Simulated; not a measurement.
Model: wurtzite AlN(10-10), 3x2 cell, 3 double layers, lowest double layer fixed; cell 9.3 x 10.0 Å; two cation sites carry OH and two anion sites H; about 6 Å thick over the host's atoms, 24 atoms held. All values below come from PBE-D3(BJ) (plane waves to 420 eV, PAW). Sampling: 1x1x1 k points. The slab states were run without spin polarisation. Results hold for this slab, coverage and mesh. Energies are static: no zero-point or thermal part. Each state was relaxed from one prepared geometry.

One BDMAS a cell is brought to wurtzite AlN(10-10) with two OH and two H. Relaxed result near the molecule:

```csv
atom,x (Å),y (Å),z (Å)
N(0),0.009,1.855,7.198
N(3),1.566,4.371,6.360
N(12),0.009,6.832,7.252
Al(13),0.009,5.038,7.095
N(15),1.571,-0.658,6.362
N(24),3.118,1.904,7.158
Al(25),3.108,0.153,6.973
N(48),-3.109,1.865,7.171
N(51),-1.564,4.370,6.391
O(72),3.157,4.441,8.997
H(73),3.015,3.481,9.106
O(74),-3.169,4.653,9.045
H(75),5.251,4.483,9.358
H(76),3.100,-2.874,8.237
Si(a0),1.490,2.588,11.509
N(a1),2.609,1.603,10.587
C(a2),4.053,1.697,10.752
H(a3),4.330,2.691,11.125
H(a4),4.443,0.941,11.458
H(a5),4.558,1.559,9.779
C(a6),2.181,0.308,10.145
H(a7),2.469,-0.514,10.829
H(a8),1.095,0.276,9.984
H(a9),2.661,0.059,9.159
N(a10),0.069,3.161,10.715
C(a11),0.041,4.353,9.922
H(a12),-0.882,4.926,10.081
H(a13),0.936,4.964,10.067
H(a14),0.030,4.046,8.818
C(a15),-1.174,2.394,10.671
H(a16),-2.027,3.035,10.937
H(a17),-1.367,2.002,9.658
H(a18),-1.119,1.556,11.380
H(a19),2.313,3.741,11.963
H(a20),0.936,1.767,12.635
```

Task: What is the adsorption energy against the free BDMAS and the slab before, and how much of it is dispersion?

Result: -0.99 eV (negative: bound); the D3 term gives -0.92 eV of it. Its closest contacts to the rest of the cell: H(a14)...Al(13) 1.99 Å, H(a9)...Al(25) 2.23 Å, N(a1)...H(73) 2.43 Å.

Here BDMAS is SiH2(NMe2)2.
